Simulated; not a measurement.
We look at the formation energy of SiCF4 (Amm2) from the elements. Reaction: C (graphite) + Si (diamond) + 2 F2 (gas) → SiCF4 (Amm2). Negative: the products are lower in energy. The value is per atom of the solid.

SiCF4 (Amm2), 6 atoms in the cell; this is a structure built by hand that this text hasn't matched to a measured one, k-point mesh 12×8×8 on the run's own vectors.
```xyz
6
Lattice="3.2736 0.0000 0.0000 0.0000 5.0073 2.7342 0.0000 -5.0073 2.7342" Properties=species:S:1:pos:R:3 pbc="T T T"
C      1.6368     0.0000     4.9152
F      1.6368    -1.1194     4.0917
F      1.6368     1.1194     4.0917
Si     0.0000     0.0000     0.4717
F      0.0000    -1.2953     1.3933
F      0.0000     1.2953     1.3933
```

C (graphite, P6₃/mmc), 4 atoms in the cell, k-point mesh 18×18×6 on the run's own vectors. Conventional cell: a = 2.4650 Å, b = 2.4650 Å, c = 6.7419 Å, α = 90.00°, β = 90.00°, γ = 120.00°.

Si (diamond, Fd-3m), 2 atoms in the cell, k-point mesh 10×10×10 on the run's own vectors. Conventional cell: a = b = c = 5.421 Å, α = β = γ = 90.00°.

An isolated F2 molecule (singlet) in a box of 11 × 11 × 13 Å.

Plane-wave PAW calculations with the program, its default PAW set, cutoff 420 eV, 500 eV for r2SCAN. The structures are at rest with PBE+D3(BJ); other levels are single points on them. HSE06 runs on coarser k-point meshes, mended by the PBE difference between the two meshes. Some cells are metallic or hold partly filled levels, where a hybrid on a coarse mesh is less sure. Neutral cells; Fermi-Dirac smearing of at most 0.05 eV in the solids, energies taken to zero width. The lattices are those relaxed with PBE+D3(BJ), so at other levels the solids can be strained, which adds to the spread. A dispersion term (D3(BJ), or D4 for r2SCAN) was computed beside these levels and is taken off wherever the name lacks it. No zero-point or thermal terms. The structures are the rest points that the relaxations reached, not proven lowest.

Question: What value does r2SCAN+D4 give?

Answer: -2.03 eV/atom, for C (graphite) + Si (diamond) + 2 F2 (gas) → SiCF4 (Amm2).

Question: List the value at the remaining levels and say how far they part.

Answer: 
```
Level       value (eV/atom)  less r2SCAN+D4
----------  ---------------  --------------
PBE+D3(BJ)            -1.88            0.15
r2SCAN                -2.02            0.01
HSE06                 -2.00            0.03
```

The levels shown span 0.15 eV/atom, from r2SCAN+D4 (-2.03) to PBE+D3(BJ) (-1.88).
